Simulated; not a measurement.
Hypothetical R-3m LuCuSe2: element substitutions

The reference is LuCuSe2 (space group R-3m, No. 166; a = 3.9951 Å, c = 18.4055 Å (hexagonal axes); a hypothetical phase, not in the database extracts checked).

Each row replaces one element on all its sites; cell and atoms are relaxed.

Calculations: PBE/PAW, without spin-orbit coupling.

Task: Only one of these keeps a band gap. Which?
(A) Cu → Co
(B) Se → Ge
(C) Lu → Hf
(D) Cu → Hg

Result: A, Cu → Co. Computed: Se → Ge: zero; Cu → Hg: zero; Cu → Co: 0.64 eV; Lu → Hf: zero

Other magnetic orders, which the real material may have, were not ruled out. Stability against distortions was not tested. As relaxed here, LuCuGe2, LuHgSe2, LuCoSe2 and HfCuSe2 are hypothetical phases, not in the database extracts checked. Where the two band edges lie in opposite spin channels, the gap is a spin-flip gap. Spin-polarised in the final run: LuCoSe2 (ferromagnetic, 2 μB per formula unit); the other runs are not. An odd electron count without spin: LuHgSe2 and HfCuSe2. LuCuGe2 changed shape or symmetry markedly on relaxing and may have left the parent's structure type. HfCuSe2 has a high density of states at the Fermi level and may be magnetic at this level.
